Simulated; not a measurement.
ZrS2 with two functionals, uniaxial strain ε_xx = −0.33 %

Consider ZrS$_{2}$ in the CdI2 type structure (space group P-3m1, No. 164; a = 3.6348 Å, c = 5.7197 Å; layered, stacked along the Cartesian z axis). Axes: x lies along a and z along c of the hexagonal cell.

(Cell as relaxed with PBE-D3(BJ).)

Levels (PAW): PBE-D3(BJ) (420 eV, no SOC); PBEsol-D3(BJ) (420 eV, scalar-relativistic without spin-orbit coupling).

Each level relaxes its own structure.

```json
[
 {"base": "volume per atom", "PBE-D3(BJ)": "21.81 Å³", "PBEsol-D3(BJ)": "20.47 Å³"},
 {"base": "lattice parameter a", "PBE-D3(BJ)": "3.635 Å", "PBEsol-D3(BJ)": "3.578 Å"},
 {"base": "band gap", "PBE-D3(BJ)": "0.66 eV", "PBEsol-D3(BJ)": "0.29 eV"}
]
```

Perturbation: the cell is compressed by 0.33 % along x with no lateral relaxation, atoms relaxed at fixed cell.

```csv
quantity,PBE-D3(BJ),PBEsol-D3(BJ)
"stress (xx, yy, zz, yz, xz, xy; compression positive)","(0.46, 0.08, 0.03, -0.02, 0.00, 0.00) GPa","(0.49, 0.09, 0.04, -0.03, 0.00, 0.00) GPa"
band gap,0.64 eV,0.27 eV
energy relative to the base (free energy F),+0.1 meV/atom,+0.1 meV/atom
"valence-band top at Γ (three highest levels, from the VBM)","0.00, -0.22, -0.24 eV","0.00, -0.34, -0.36 eV"
```

PBE-D3(BJ)'s band gap lies 0.37 eV above PBEsol-D3(BJ)'s; the two agree on the energy relative to the base. Neither level is exact; PBEsol-D3(BJ) is the comparison here, not a measurement.

Whether these cells are dynamically stable was not tested. Both levels give ZrS2 a finite gap, but semilocal functionals like these usually underestimate band gaps.
